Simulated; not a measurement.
MgSe (P6₃mc, No. 186, 4 atoms in the cell; start mp-1018040; a measured phase of this formula has another space group), treated with G0W0@PBEsol (hard PAW, contour deformation, complete-basis limit).

Run with largest k mesh 6×6×2 (not extrapolated in the mesh).

Cell (relaxed with PBEsol):

Space group P6₃mc (No. 186); a = b = 4.219 Å, c = 6.785 Å, α = β = 90.00°, γ = 120.00°

```tsv
atom	site	symmetry	x	y	z
Mg	2b	3m.	0.6667	0.3333	0.4977
Se	2b	3m.	0.3333	0.6667	0.3773
```

### Question
What does this level give for the band gap?

### Answer

* **band gap**: 4.15 eV (direct)

Note: the gap holds a correction of +0.13 eV to the complete basis.

Spin–orbit coupling is not included.

Static lattice: no zero-point or thermal effects.

It cost about 4 core-hours (a rough figure) of CPU time.

A start named mp-… is a Materials Project structure, which need not be a measured phase.

The program is an electronic-structure code.
